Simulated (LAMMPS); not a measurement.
Ta (bcc) at 3450 K and zero pressure, started from the crystal, with several potentials, in cells of their own sizes.

Potentials compared:
- EAM-type CuTa.eam.alloy: classical MD, pair style eam/alloy, file CuTa.eam.alloy (LAMMPS); X. W. Zhou, R. A. Johnson,  H. N. G. Wadley, Phys. Rev. B, 69, 144113 (2004)
- MEAM library.meam-Ta: classical MD, pair style meam, file library.meam (library.meam-Ta) (LAMMPS); Baskes, Phys Rev B, 46, 2727-2742 (1992)
- SNAP Ta06A.snap: MD with a machine-learned potential, pair style snap, file Ta06A.snap (LAMMPS); Thompson, Swiler, Trott, Foiles and Tucker, arxiv.org, 1409.3880 (2014)

```
potential                                              state                    volume  first peak of g(r)       coordination number  self-diffusion coefficient of Ta (not corrected for cell size)  mean phonon frequency  rough cost (ms per atom and simulated ps)
-----------------------  -----------------------------------  ------------------------  ------------------  ------------------------  --------------------------------------------------------------  ---------------------  -----------------------------------------
EAM-type CuTa.eam.alloy  crystal; no diffusion seen in 30 ps  19.0809 ± 0.0008 Å³/atom  2.87 Å, height 2.5  13.9 (counted to 4.02 Å)                                                               -                3.2 THz                                     1 to 3
MEAM library.meam-Ta                                  liquid      22.24 ± 0.02 Å³/atom  2.74 Å, height 2.2  7.48 (counted to 3.46 Å)                                       (4.1 ± 0.2) × 10^-5 cm²/s                      -                                    3 to 10
SNAP Ta06A.snap                                       liquid      19.32 ± 0.06 Å³/atom  2.79 Å, height 2.4  13.5 (counted to 4.02 Å)                                       (4.2 ± 0.2) × 10^-5 cm²/s                      -                                 100 to 300
```

Costs are rough: whole-run CPU time with set-up and analysis, from shared machines, in bands a factor of about three wide.

Caution (row EAM-type CuTa.eam.alloy): this crystal lies over the melting point of about 3260 K that EAM-type CuTa.eam.alloy gives, so it is superheated.

Caution: the potential MEAM library.meam-Ta is a first-neighbour MEAM set with a 4 Å cutoff, used here without a parameter file and away from the static properties it was fitted to.

Caution (rows MEAM library.meam-Ta; SNAP Ta06A.snap): these crystals melted on their own during the run, so 3450 K lies above the melting point of bcc Ta in each potential. The runs don't give the melting point itself.

Caution (row SNAP Ta06A.snap): enthalpy drifts during the constant-pressure average, as when the crystal melts within it, so the volume isn't that of the settled liquid and is probably too small. The run at fixed volume that followed, which gives the diffusion, was at about 0.7 GPa instead of zero pressure.

States go by the mean squared displacement: a species diffuses where it passes 1.5 Å², still rises and gives D over 1e-6 cm²/s; a crystal has left its structure where atoms lie 0.35 Å off their sites on average or a cubic box changes its shape by 3 %, or the axial ratios of another lie 8 % off the starting cell's, which the potential's own relaxation can also do.

Errors of D are the spread over four groups of atoms in one short run; a floor of about 5 %, a picked value, is safer.

Uncertainties are statistical and leave out the potential's own error.
